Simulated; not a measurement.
Cell of (MgS)6/(MgSe)6 wurtzite (0001) superlattice on MgS (MgS and MgSe held in this type, which need not be the stable form), with its geometry taken from a PBE run:

```xyz
24
Lattice="4.0541 0.0000 0.0000 -2.0270 3.5110 0.0000 0.0000 0.0000 40.9514" Properties=species:S:1:pos:R:3 pbc="T T T"
Mg     0.0000     2.3406     0.0491
S      0.0000     2.3406     2.5128
Mg     2.0270     1.1703     3.3032
S      2.0270     1.1703     5.7661
Mg     0.0000     2.3406     6.5554
S      0.0000     2.3406     9.0184
Mg     2.0270     1.1703     9.8077
S      2.0270     1.1703    12.2708
Mg     0.0000     2.3406    13.0601
S      0.0000     2.3406    15.5232
Mg     2.0270     1.1703    16.3127
S      2.0270     1.1703    18.7761
Mg     0.0000     2.3406    19.5636
Se     0.0000     2.3406    22.1573
Mg     2.0270     1.1703    23.1357
Se     2.0270     1.1703    25.7291
Mg     0.0000     2.3406    26.7084
Se     0.0000     2.3406    29.3020
Mg     2.0270     1.1703    30.2815
Se     2.0270     1.1703    32.8751
Mg     0.0000     2.3406    33.8546
Se     0.0000     2.3406    36.4481
Mg     2.0270     1.1703    37.4273
Se     2.0270     1.1703    40.0200
```

Computed with PBE with spin-orbit coupling (plane waves to 420 eV, PAW).  Its k-point mesh 9×9×1, Fermi–Dirac width 0.01 eV.

Question: Give the plane-averaged electrostatic potential energy of an electron along the normal (the smooth PAW potential), about its mean over the cell.

Answer: 
```
z (Å) | V (eV)
    0.000 | ### -5.21
    0.284 | ######### -3.10
    0.711 | ##################### 1.85
    0.995 | ########################## 3.64
    1.422 | ############################ 4.62
    1.706 | ######################### 3.56
    1.991 | ################## 0.49
    2.417 | ######### -3.09
    2.702 | #### -4.81
    3.128 |  -6.52
    3.413 | ##### -4.70
    3.839 | ################## 0.56
    4.124 | ######################## 3.05
    4.408 | ########################### 4.34
    4.835 | ########################### 4.38
    5.119 | ###################### 2.08
    5.546 | ########### -2.22
    5.830 | ####### -3.90
    6.114 | ## -5.82
    6.541 | ## -5.63
    6.825 | ######### -2.79
    7.252 | ###################### 2.28
    7.536 | ########################## 3.98
    7.821 | ############################ 4.79
    8.247 | ######################### 3.48
    8.532 | ################# 0.28
    8.958 | ######### -3.08
    9.243 | #### -4.86
    9.669 | # -6.20
    9.953 | ###### -4.12
   10.238 | ############### -0.56
   10.664 | ######################### 3.47
   10.949 | ############################ 4.66
   11.375 | ########################### 4.43
   11.660 | ##################### 1.87
   11.944 | ############# -1.21
   12.371 | ####### -3.91
   12.655 | ## -5.82
   13.082 | ### -5.15
   13.366 | ########### -2.11
   13.650 | #################### 1.49
   14.077 | ########################### 4.34
   14.361 | ############################# 5.03
   14.788 | ######################### 3.36
   15.072 | ################# 0.10
   15.499 | ######### -3.07
   15.783 | #### -4.90
   16.068 | # -6.18
   16.494 | ######## -3.52
   16.779 | ################# 0.13
   17.205 | ########################## 3.88
   17.490 | ############################# 4.96
   17.774 | ############################# 5.01
   18.201 | #################### 1.64
   18.485 | ############# -1.30
   18.912 | ###### -3.95
   19.196 | ## -5.82
   19.480 | ## -5.65
   19.907 | ############# -1.41
   20.191 | ###################### 2.09
   20.618 | ############################ 4.75
   20.902 | ############################## 5.43
   21.329 | ########################## 3.90
   21.613 | ##################### 1.78
   21.898 | ################## 0.61
   22.324 | ############## -1.06
   22.609 | ######### -2.99
   23.035 | #### -4.86
   23.320 | ######### -3.12
   23.604 | ################# 0.29
   24.031 | ########################## 3.95
   24.315 | ############################# 5.08
   24.741 | ############################# 4.90
   25.026 | ####################### 2.75
   25.310 | ################### 1.09
   25.737 | ############### -0.47
   26.021 | ############ -1.87
   26.448 | #### -4.94
   26.732 | ##### -4.45
   27.159 | ################ -0.04
   27.443 | ######################## 2.86
   27.728 | ########################### 4.42
   28.154 | ############################# 5.22
   28.438 | ########################## 3.98
   28.865 | ################### 1.06
   29.149 | ################ 0.02
   29.434 | ############## -1.10
   29.860 | ###### -4.10
   30.145 | ### -5.15
   30.571 | ########### -2.16
   30.856 | #################### 1.31
   31.140 | ######################### 3.54
   31.567 | ############################# 5.07
   31.851 | ############################# 4.84
   32.278 | ##################### 1.78
   32.562 | ################## 0.48
   32.989 | ############## -1.12
   33.273 | ######### -2.86
   33.557 | #### -5.01
   33.984 | ####### -3.93
   34.268 | ############### -0.71
   34.695 | ######################### 3.33
   34.979 | ############################ 4.60
   35.264 | ############################# 5.03
   35.690 | ######################## 2.88
   35.975 | ################### 1.01
   36.401 | ############### -0.58
   36.686 | ############ -1.85
   36.970 | ###### -4.02
   37.397 | #### -5.04
   37.681 | ######### -2.80
   38.108 | ###################### 2.11
   38.392 | ########################## 3.87
   38.819 | ############################# 4.93
   39.103 | ########################### 4.07
   39.387 | ##################### 1.81
   39.814 | ################ -0.09
   40.098 | ############# -1.17
   40.525 | ###### -3.95
   40.809 | ### -5.47
```
